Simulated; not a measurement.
Take TiO₂ in the rutile structure (space group P4_2/mnm, No. 136; a = 4.592 Å, c = 2.939 Å) as the base.

Modification: the cell is scaled by 0.9757 in all directions; the atoms relax in the strained cell.

Levels (PAW, earlier PAW set): PBEsol (420 eV, no spin-orbit coupling); PBEsol+SOC (420 eV, with spin-orbit coupling).

The geometry is relaxed with PBEsol.

- PBEsol lowest conduction level above the VBM at special points = Γ 1.95 eV; M 1.98 eV; R 2.02 eV; X 2.72 eV
- PBEsol valence-band top at Γ = 0.00, -0.50, -0.50 eV
- PBEsol gap character = direct at Γ

Problem. What does PBEsol+SOC give at this geometry for the lowest conduction level above the VBM at special points, valence-band top at Γ and gap character?

Solution. The lowest conduction level above the VBM at special points changes from Γ 1.95 eV; M 1.98 eV; R 2.02 eV; X 2.72 eV to Γ 1.95 eV; M 1.98 eV; R 2.01 eV; X 2.72 eV; the valence-band top at Γ (three highest Kramers pairs, from the VBM) goes from 0.00, -0.50, -0.50 eV to 0.00, -0.48, -0.51 eV; the gap character remains direct at Γ.

Single points use the geometry relaxed with PBEsol. Differences between runs with and without spin-orbit coupling are approximate. No phonon test of stability was made. The runs without spin-orbit coupling are not spin-polarised.
